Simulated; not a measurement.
# WC under a change: uniaxial strain ε_xx = +2.00 %

Start from WC (space group P-6m2, No. 187; a = 2.922 Å, c = 2.846 Å; relaxed with 0.1 eV smearing). Axes: x lies along a and z along c of the hexagonal cell.

Modification: the cell is stretched by 2.00 % along x with no lateral relaxation; the atoms relax in the strained cell.

The values are results of PBE, spin-orbit coupling left out, not measurements. k-mesh 23×23×20 (Γ-centred); smearing 0.1 eV (Fermi–Dirac).

The volume per atom grows by 0.21 Å³ to 10.74 Å³ and the shortest interatomic distance increases by 0.005 Å, from 2.207 Å to 2.212 Å. The energy rises by 8.8 meV/atom and the pressure (mean of the normal stresses, compression positive) goes from zero to -6.9 GPa. The band gap stays zero and the stress (xx, yy, zz, yz, xz, xy; compression positive) is (-13.0, -4.3, -3.2, 0.0, 0.0, 0.0) GPa.

Final structure:

```yaml
crystal:
  lattice:
    - [2.98091, 0.00000, 0.00000]
    - [-1.49045, 2.53092, 0.00000]
    - [0.00000, 0.00000, 2.84619]
  atoms:
    - { symbol: W, position: [0.99941, 0.99882, 0.00000] }
    - { symbol: C, position: [0.33392, 0.66784, 0.50000] }
```

Stability against distortions was not tested. All final runs are without spin polarisation.
